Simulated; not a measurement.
We consider PbTe (within 0.1 Å of P6₃/mmc, No. 194, 8 atoms in the cell; start mp-2517816; high-pressure phase), described by PBEsol (plane waves, PAW).

Settings: plane-wave cutoff 520 eV, 4×8×4 k mesh (along the axes of the cell as run), Fermi–Dirac smearing 0.01 eV, scalar-relativistic PAW data made under PBE.

Cell (relaxed at this level):

Space group P6₃/mmc (No. 194); a = 4.4724 Å, b = 4.4724 Å, c = 7.8344 Å, α = 90.00°, β = 90.00°, γ = 120.00°

| atom | site | symmetry | x | y | z |
|---|---|---|---|---|---|
| Te | 2c | -6m2 | 0.3333 | 0.6667 | 0.2500 |
| Pb | 2a | -3m. | 0.0000 | 0.0000 | 0.0000 |
(The calculation used a cell of 8 atoms; values per cell refer to that cell.)

**Question.** Predict the bulk modulus B0.

**Answer.** 
bulk modulus B0: 40.8 GPa

The run finds no gap.

Note: the bulk modulus is −V dP/dV from two relaxed cells at ±2 % in volume.

Spin–orbit coupling is not included; it can open a gap where bands touch, and shift volumes and moduli.

The computed numbers hold no vibrational or temperature effects.

Computing time: roughly 6 core-minutes.

A start named mp-… is a Materials Project structure, which need not be a measured phase.

The program is a code for electronic structure.
